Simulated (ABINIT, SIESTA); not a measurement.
A SIESTA input for a self-consistent single point of MoS₂ (P1, 6 atoms in the cell) (DFT, GGA PBEsol, numerical atomic orbitals TZP, PseudoDojo PBEsol standard norm-conserving potentials (rewritten from UPF to PSML)):

```
# files in the folder: Mo.psml S.psml (PseudoDojo PBEsol standard)
SystemName  MoS2
SystemLabel MoS2

NumberOfAtoms                6
NumberOfSpecies              2
%block ChemicalSpeciesLabel
  1 42 Mo
  2 16 S
%endblock ChemicalSpeciesLabel
LatticeConstant              3.185430 Ang
%block LatticeVectors
     1.000000000    0.000000000    0.000000000
    -0.500000000    0.866025309    0.000000000
     0.000000000    0.000000000    4.137083533
%endblock LatticeVectors
AtomicCoordinatesFormat      Fractional
%block AtomicCoordinatesAndAtomicSpecies
     0.003259000    0.002439000    0.250723000  1
     0.002928000   -0.001559000    0.747783000  1
     0.324780000    0.665881000    0.367215000  2
     0.662269000    0.341437000    0.634649000  2
     0.664197000    0.325518000    0.866500000  2
     0.342566000    0.666285000    0.133129000  2
%endblock AtomicCoordinatesAndAtomicSpecies

XC.functional                GGA
XC.authors                   PBEsol
PAO.BasisSize                TZP
PAO.EnergyShift              0.01 Ry
MeshCutoff                   300 Ry
%block kgrid.MonkhorstPack
    6   0   0  0.0
    0   6   0  0.0
    0   0   2  0.0
%endblock kgrid.MonkhorstPack
OccupationFunction           FD
ElectronicTemperature        10 K

MaxSCFIterations             150
SCF.Mixer.Method             Pulay
SCF.Mixer.Weight             0.2
SCF.Mixer.History            8
SCF.DM.Tolerance             1.0E-04
Diag.ParallelOverK           true
WriteForces                  true
Charge.Mulliken              end
```

Problem. Translate this input to ABINIT.

Solution. One input that does it (others would too):

```
# MoS2, JTH v2.0 PBE PAW
pp_dirpath "./"
pseudos "Mo.GGA_PBE-JTH.xml, S.GGA_PBE-JTH.xml"
acell 3*1.0
rprim
         6.0195902892    0.0000000000    0.0000000000
        -3.0097951446    5.2131175401    0.0000000000
         0.0000000000    0.0000000000   24.9035478635
natom 6
ntypat 2
znucl 42 16
typat 1 1 2 2 2 2
xred
         0.0032590000    0.0024390000    0.2507230000
         0.0029280000    0.9984410000    0.7477830000
         0.3247800000    0.6658810000    0.3672150000
         0.6622690000    0.3414370000    0.6346490000
         0.6641970000    0.3255180000    0.8665000000
         0.3425660000    0.6662850000    0.1331290000
ecut 42 Ry
pawecutdg 84 Ry
pawxcdev 0
ixc -116133
occopt 1
nband 30
kptopt 1
ngkpt 6 6 2
nshiftk 1
shiftk 0 0 0
nstep 50
tolvrs 1.0e-11
prtwf 0
prtden 0
enunit 1
```

Basis, cutoffs, solver keys and any potentials are the target program's own. This input uses DFT, PBEsol, plane waves, PAW (JTH v2.0 PBE PAW, files made for PBE).

The starting cell comes from a database of computed structures (which also holds hypothetical and non-ambient phases and stackings), without a prior relaxation at this level. Its atoms were displaced at random from the sites of space group no. 194.
